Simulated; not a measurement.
TiSi2 (Fddd): the defect V_Ti

Level of theory: PBE, PAW (plane waves to 420 eV). Set-up: 48-site cell; 4×5×4 shifted k-points; start: the Ti site; no Hubbard U; energies good to tenths of an eV; the relaxation kept the symmetry of the starting site; flagged in the runs: a host that isn't quite at rest in this cell.

Nearest neighbours after relaxation, in Å: of the emptied site: Si 2.44, Si 2.44, Si 2.44, Si 2.44 (four more Si follow at 2.75).

Formation energies E_f are those of the neutral cell. Chemical conditions: Si-rich (Δμ(Ti) = -1.67 eV; only phases computed here count, gases as isolated molecules at 0 K); Ti-rich (Δμ(Ti) = 0.00 eV, that of hcp Ti; the competing silicides TiSi and Ti5Si3 are left out, so this is an outer bound that TiSi2 can't reach in equilibrium). Reference phases: Ti: hcp Ti.

| charge | moment (μB) | largest move off a lattice site (Å) | E_f, Si-rich (eV) | E_f, Ti-rich (eV) |
|---|---|---|---|---|
| 0 | not spin-polarised | 0.13 | 2.19 | 3.87 |

Flagged in the runs: a host that isn't quite at rest in this cell.

All states together cost about 7 core-minutes (a rough figure).
